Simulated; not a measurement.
Base system: SnO in the litharge type structure (space group P4/nmm, No. 129; a = 3.7934 Å, c = 4.7643 Å; layered, stacked along the Cartesian z axis).

The other end (x = 1) is SnSe (space group P4/nmm, No. 129; a model cell, its experimental status unchecked; tetragonal axis along Cartesian z): 27.85 Å³/atom, gap 0.27 eV; this end may not be an ambient phase.

Computed with r2SCAN+rVV10, no spin-orbit coupling.

Now apply this change: a fraction x = 0.5 of the O sites is given to Se, ordered in a cell of 8 atoms (starting symmetry P4/nmm) and fully relaxed.

Tabulated Pauling electronegativity and covalent radius: O 3.44, 0.66 Å; Se 2.55, 1.20 Å.

Starting cell:

```xyz
8
Lattice="-4.1532 0.0000 0.0000 0.0000 -4.1532 0.0000 0.0000 0.0000 10.4325" Properties=species:S:1:pos:R:3 pbc="T T T"
Sn    -2.0766     0.0000     1.2550
Sn    -2.0766     0.0000     6.4712
Sn     0.0000    -2.0766     3.9613
Sn     0.0000    -2.0766     9.1775
O      0.0000     0.0000     0.0000
Se     0.0000     0.0000     5.2162
O     -2.0766    -2.0766     0.0000
Se    -2.0766    -2.0766     5.2162
```

Problem. Predict the new mean first-shell distances.

Solution. The mean first-shell distances is O–Sn 2.417 Å (end compound 2.216 Å), Se–Sn 2.745 Å (end compound 2.848 Å).

Problem. How does this affect the mixing energy?

Solution. The mixing energy is +0.32 eV/atom (to 0.01 eV only: unlike meshes or grids) (against an end that may be hypothetical).

Each cell is one ordered arrangement of few atoms, which overstates ordering effects compared with a random alloy. Stability against distortions was not tested. The final runs are not spin-polarised. SnSe changed shape or symmetry markedly on relaxing and may have left the parent's structure type. Under x(Se) = 0.5, 8 atoms, P4/nmm the cell changed shape so far that it is another structure. A zero or small gap of Sn2SeO, SnO and SnSe can be the functional's error rather than a property of the material.
